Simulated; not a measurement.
Cl on the unreconstructed (001) surface of TiAl3 (top plane 2 Al), one in a 1x1 cell, energies for each (14.8 Å²). Energies are against ½ Cl2(g), without zero-point or thermal terms; each row is named by its start.

These are PBE (plane waves to 420 eV, PAW) values and carry that method's errors.

Q: Which site binds most strongly?
A) hollow Al-Al-Al-Al over Al at depth 2.1 Å
B) top Al
C) bridge Al-Al (span 2.7 Å)

A: C, bridge Al-Al (span 2.7 Å). Adsorption energies: bridge Al-Al (span 2.7 Å) -2.11 eV; top Al -1.96 eV; hollow Al-Al-Al-Al over Al at depth 2.1 Å -1.77 eV.
